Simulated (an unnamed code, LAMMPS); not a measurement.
# Ge well of 16 atomic layers along [001] in random Si0.3Ge0.7, interfaces graded over 4 layers

Cell 17.02 × 17.02 × 57.43 Å, Si117Ge603, 720 atoms. Prepared with LAMMPS with Tersoff's 1989 multicomponent potential (SiCGe.tersoff): minimisation of the atomic positions in this fixed cell, which is stretched for that potential (pressure −3.0 GPa). 

That structure was relaxed on in the same fixed cell with PBE, support functions at accuracy medium on the grid of 370 eV (unnamed code). Basis: localised support functions (accuracy medium) on a full density matrix. k-points: zone centre alone; occupations: Fermi-Dirac, 0.010 eV; spin polarisation not allowed. No spin-orbit coupling.

Question: What does DFT change in the classical structure?

Answer: The energy falls by 0.4 meV an atom over 3 steps; atoms move by 0.026 Å root mean square, 0.06 Å at most.
| quantity | classical minimum | after DFT steps |
|---|---|---|
| 4-fold atoms (%) | 100.0 | 100.0 |
| spread of bond angles (°) | 0.9 | 1.1 |
